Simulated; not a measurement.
# GeO2 under a change: uniaxial strain ε_yy = −0.91 %

Base system: GeO₂ in the rutile structure (space group P4_2/mnm, No. 136; a = 4.411 Å, c = 2.870 Å). Axes: x, y, z lie along a, b, c of the conventional cell.

One thing is altered: uniaxial strain ε_yy = −0.91 %, all other strain components held at zero, atoms relaxed at fixed cell.

All numbers come from an electronic-structure code, r2SCAN, PAW, cutoff 500 eV, no spin-orbit coupling. Settings: 8×8×11 k-points, 0.05 eV Fermi–Dirac smearing.

```tsv
quantity	base	changed	shift
space group	P4_2/mnm (No. 136)	Pnnm (No. 58)	–
shortest interatomic distance	1.877 Å	1.875 Å	-0.002 Å
energy relative to the base (free energy F)	0 meV/atom	+0.8 meV/atom	+0.8 meV/atom
pressure (mean of the normal stresses, compression positive)	0.00 GPa	2.16 GPa	+2.16 GPa
band gap	2.51 eV	2.62 eV	+0.11 eV
gap character	direct at Γ	direct at Γ	–
electron mass	0.23 mₑ along c, 0.28 mₑ across (at Γ)	0.23 mₑ along z, 0.29 mₑ across (at Γ)	–
hole mass	1.7 mₑ along c, 1.1 mₑ across (at Γ)	1.1 mₑ along x, 1.3 mₑ along y, 1.7 mₑ along z (at Γ)	–
valence-band top at Γ (three highest levels, from the VBM)	0.00, -0.82, -0.82 eV	0.00, -0.79, -0.84 eV	–
largest internal atomic displacement	–	0.013 Å	–
stress (xx, yy, zz, yz, xz, xy; compression positive)	–	(1.77, 3.05, 1.65, 0.00, 0.00, 0.00) GPa	–
```

Effective masses come from finite differences of ±0.01 Å⁻¹. No phonon test of stability was made. k-point labels follow each cell's own Brillouin zone.
